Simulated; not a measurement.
The parent structure is Gd in the hcp (Mg type) structure (space group P6_3/mmc, No. 194; ferromagnetic; relaxed with 0.1 eV smearing).

```
Gd
1.0
    3.56905     0.00000     0.00000
   -1.78453     3.09089     0.00000
    0.00000     0.00000     5.70078
Gd
2
Cartesian
  0.00000   2.06059   4.27559
  1.78453   1.03030   1.42520
```

Cartesian axes are those of the cell as printed.

All numbers come from PBEsol (plane waves to 420 eV, PAW, no SOC).

Now apply this change: the cell is compressed by 4.58 % along x with no lateral relaxation, atoms relaxed at fixed cell.

**Question.** Predict the stress tensor and what it implies for the stiffness.

**Answer.** Stress of the strained cell less that of the base (GPa, compression positive):
```
    3.3     0.0     0.0
    0.0     1.0     0.0
    0.0     0.0     0.8
```

Then −Δσ_ii/ε with ε = -0.0458 gives secant stiffness values (nonlinear terms included at this strain): C11 ≈ 72 GPa, C12 ≈ 21 GPa and C13 ≈ 17 GPa.

As a check, the harmonic strain energy −½ V₀ Δσ:ε is 15 meV/atom; the computed energy rise is 14 meV/atom.

The magnetic state is the one reached from the starting moments; the real material's order can differ, and small cells can't hold many antiferromagnetic ones. The state of the 4f shell was not checked for lower solutions. Stability against distortions was not tested.

The program is a quantum-chemistry and plane-wave code.
